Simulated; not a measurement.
A 16-atom cell of (Ga,In)N started in the wurtzite structure, site fractions Ga 0.625, In 0.375, short-range order -0.07 in the first shell of the mixed sites (0 is random, a negative value favours unlike neighbours), space group P1 at the end. The mixed sublattice has 8 sites.

The mixing enthalpy is taken against the end members in the wurtzite type, relaxed in the same cell and mesh.

Levels used, each named beside its values: PBE (plane waves to 420 eV, PAW); HSE06 (plane waves to 420 eV, PAW). Geometries and values that name no level are of the first. Spin–orbit coupling is left out; PBE gaps are too small against experiment. Its k-point mesh 3×4×4, Fermi–Dirac width 0.01 eV. HSE06 ran on meshes of its own (2×3×3); its edges and gaps are taken over the mesh and over extra points off it, mostly where PBE has its edges.

```
cell      energy at zero smearing (eV)
--------  ----------------------------
GaN                         -33343.342
InN                         -47852.958
Ga5In3N8                    -38783.993
```

Task: Work out the mixing enthalpy per mixed site and the interaction parameter Ω of a regular solution.

Result: With x = 3/8 of the second end member, ΔH = [-38783.993 − 5/8 × (-33343.342) − 3/8 × (-47852.958)] / 8 = 57 meV against the separate end members. Ω = ΔH / x(1 − x) = 243 meV.
